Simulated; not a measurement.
Structure of amorphous Ga₂₄O₃₇Mg (periodic cell):

```yaml
crystal:
  lattice:
    - [9.43106, 0.15999, 0.24029]
    - [0.15999, 9.08633, 0.01783]
    - [0.24029, 0.01783, 8.98462]
  atoms:
    - { symbol: Ga, position: [0.55398, 0.16302, 0.49361] }
    - { symbol: Ga, position: [0.95166, 0.29014, 0.87350] }
    - { symbol: Ga, position: [0.58101, 0.20810, 0.84426] }
    - { symbol: Ga, position: [0.42352, 0.59979, 0.77220] }
    - { symbol: Ga, position: [0.42019, 0.94459, 0.90800] }
    - { symbol: Ga, position: [0.67357, 0.52064, 0.51962] }
    - { symbol: Ga, position: [0.59103, 0.65293, 0.20759] }
    - { symbol: Ga, position: [0.36056, 0.42628, 0.07421] }
    - { symbol: Ga, position: [0.47616, 0.00018, 0.24895] }
    - { symbol: Ga, position: [0.25138, 0.16325, 0.69101] }
    - { symbol: Ga, position: [0.14487, 0.48710, 0.63115] }
    - { symbol: Ga, position: [0.70707, 0.48929, 0.90338] }
    - { symbol: Ga, position: [0.19179, 0.09939, 0.07615] }
    - { symbol: Ga, position: [0.51368, 0.84880, 0.55245] }
    - { symbol: Ga, position: [0.91657, 0.76187, 0.63106] }
    - { symbol: Ga, position: [0.03878, 0.94532, 0.83981] }
    - { symbol: Ga, position: [0.81392, 0.94057, 0.35396] }
    - { symbol: Ga, position: [0.08127, 0.61309, 0.94427] }
    - { symbol: Ga, position: [0.92005, 0.56982, 0.28721] }
    - { symbol: Ga, position: [0.16226, 0.96786, 0.45853] }
    - { symbol: Ga, position: [0.09790, 0.80592, 0.19681] }
    - { symbol: Ga, position: [0.76352, 0.28395, 0.29556] }
    - { symbol: Ga, position: [0.13093, 0.30257, 0.33809] }
    - { symbol: Ga, position: [0.32017, 0.60870, 0.40400] }
    - { symbol: O, position: [0.01551, 0.11674, 0.95958] }
    - { symbol: O, position: [0.72255, 0.50405, 0.26898] }
    - { symbol: O, position: [0.86501, 0.85975, 0.81305] }
    - { symbol: O, position: [0.35202, 0.94081, 0.10736] }
    - { symbol: O, position: [0.52033, 0.19227, 0.29410] }
    - { symbol: O, position: [0.94757, 0.35731, 0.29756] }
    - { symbol: O, position: [0.95645, 0.91692, 0.49996] }
    - { symbol: O, position: [0.68973, 0.31510, 0.49499] }
    - { symbol: O, position: [0.44029, 0.80775, 0.75103] }
    - { symbol: O, position: [0.23586, 0.28678, 0.15315] }
    - { symbol: O, position: [0.08829, 0.59297, 0.15522] }
    - { symbol: O, position: [0.53438, 0.66836, 0.44826] }
    - { symbol: O, position: [0.39041, 0.96843, 0.44780] }
    - { symbol: O, position: [0.53107, 0.36791, 0.97148] }
    - { symbol: O, position: [0.10543, 0.01397, 0.24737] }
    - { symbol: O, position: [0.30283, 0.11571, 0.89216] }
    - { symbol: O, position: [0.76237, 0.29060, 0.82124] }
    - { symbol: O, position: [0.41395, 0.55624, 0.22061] }
    - { symbol: O, position: [0.15261, 0.48638, 0.42479] }
    - { symbol: O, position: [0.45835, 0.20066, 0.67512] }
    - { symbol: O, position: [0.66452, 0.97580, 0.51802] }
    - { symbol: O, position: [0.62279, 0.85860, 0.21557] }
    - { symbol: O, position: [0.89294, 0.78166, 0.23174] }
    - { symbol: O, position: [0.80004, 0.09863, 0.22811] }
    - { symbol: O, position: [0.20210, 0.77324, 0.37585] }
    - { symbol: O, position: [0.19184, 0.17722, 0.48345] }
    - { symbol: O, position: [0.05996, 0.64693, 0.72777] }
    - { symbol: O, position: [0.61514, 0.54716, 0.72430] }
    - { symbol: O, position: [0.33663, 0.53539, 0.60566] }
    - { symbol: O, position: [0.11869, 0.81854, 0.97958] }
    - { symbol: O, position: [0.64792, 0.66218, 0.00217] }
    - { symbol: O, position: [0.28540, 0.54110, 0.91744] }
    - { symbol: O, position: [0.16887, 0.97388, 0.68022] }
    - { symbol: O, position: [0.11234, 0.31936, 0.74166] }
    - { symbol: O, position: [0.59972, 0.01986, 0.91843] }
    - { symbol: O, position: [0.85000, 0.61410, 0.50736] }
    - { symbol: O, position: [0.91440, 0.48188, 0.94414] }
    - { symbol: Mg, position: [0.73249, 0.86637, 0.00295] }
```

Methods: PBE, scalar-relativistic without spin-orbit coupling; r2SCAN, scalar-relativistic without spin-orbit coupling; HSE06, scalar-relativistic without spin-orbit coupling. Neutral PBE cell, which sets geometry, pressure and energy: sampling: a 2×2×2 Γ-centred mesh; Fermi-Dirac width 0.02 eV; no spin polarisation. Exact exchange is cut at the faces of this 9 Å cell, which leaves hybrid gaps a finite-size error.

The cell was made by melting and quenching with the CHGNet potential and then relaxed with DFT. O atoms were pushed apart during the dynamics, to hinder bonds among them. The hot cell started wider than the set density and was brought back towards it in steps. It is the lowest in DFT energy of 2 quenches. It is a model cell: composition and starting density were chosen by hand, and all elements were melted together. No dispersion term was used. Cooling ran many orders faster than in experiment, which tends to leave more defects and strain. One small periodic cell is one sample of the glass; other quenches scatter about these values. The volume was held where the preparation left it and the shape relaxed.

Q: Give the pressure, the energy against reference phases and the spacing of the highest filled and lowest empty levels.

A: 
```yaml
Pressure on a 2×2×2 Γ-centred mesh: 5.1 kbar
Largest force and stress component on that mesh (the relaxation ran on the zone centre alone): 0.07 eV/Å and 0.6 GPa
Energy relative to beta Ga2O3 + rock-salt MgO (lowest mix at this level among the phases computed, not always the ambient ones): 0.134 eV/atom
Level gap on a 2×2×2 Γ-centred mesh (PBE): 1.18 eV
Level gap at the zone centre (PBE): 1.17 eV
Level gap at the zone centre (r2SCAN): 1.68 eV
Level gap at the zone centre (HSE06): 2.84 eV
Distance between the nearest levels spread over more than a fifth of the atoms or a third of the atoms of their main element (six at least) (PBE, zone centre): 1.91 eV
```

Q: At PBE and the zone centre, how localised are the states just below and above the Fermi level (participation number: the atoms over which a state spreads)?

A: The highest filled state is spread over 2.6 atoms' worth, largest on O48, with weights by element (charge in smoothed Voronoi cells) O 0.96, Ga 0.04, Mg 0.00. The lowest empty state is spread over 58.4 atoms' worth, largest on Ga4, with weights by element (charge in smoothed Voronoi cells) O 0.53, Ga 0.45, Mg 0.02.

At PBE the levels at the filled edge of the gap are localised (band-tail or defect states), and the nearest spread-out levels lie 1.9 eV apart at the zone centre.

Bonds are counted up to Ga-Ga 2.68 Å, Ga-O 2.54 Å, Ga-Mg 2.94 Å, O-O 1.58 Å, O-Mg 2.48 Å, Mg-Mg 3.19 Å. Two cations that share two anions don't count as bonded, nor two that share one unless they lie closer than Ga-Ga 2.61 Å, Ga-Mg 2.86 Å, Mg-Mg 3.10 Å.

Added carriers, by PBE, scalar-relativistic without spin-orbit coupling run with an electronic-structure code on the zone centre alone. Charged cells keep the cell fixed and stand in a uniform background, with no image correction, at a width of 0.01 eV; where the count is odd the moment is locked at 1 μB, unless the neutral cell bore moments. Each starts from the undistorted neutral geometry alone. PBE's self-interaction favours spread-out carriers, so it can miss traps that a hybrid finds.

Q: What happens at PBE when the cell takes an extra electron and the atoms relax?

A: Relaxation lowers the charged cell by 0.01 eV. The largest moves are Ga22 0.04 Å, O48 0.03 Å, O32 0.02 Å, O26 0.02 Å. The level that holds the added charge spreads over 58.2 atoms' worth, most on Ga14 (weight 0.03): a carrier spread over the cell. No bond crosses its cut-off with a change of over 0.15 Å (metal-metal contacts aside). Made neutral again at that geometry, the cell lies +0.01 eV from the neutral start.

Q: What happens at PBE when the cell takes a hole and the atoms relax?

A: Relaxation lowers the charged cell by 0.40 eV. The largest moves are O29 0.36 Å, O37 0.18 Å, Ga17 0.15 Å, O49 0.14 Å. The level that was emptied spreads over 2.7 atoms' worth, most on O48 (weight 0.53): a localised (trapped) carrier, which neighbours of that atom can share. No bond crosses its cut-off with a change of over 0.15 Å (metal-metal contacts aside). Made neutral again at that geometry, the cell lies +0.77 eV from the neutral start (a closed shell was imposed there, with levels 0.09 eV apart, so this is an upper bound).
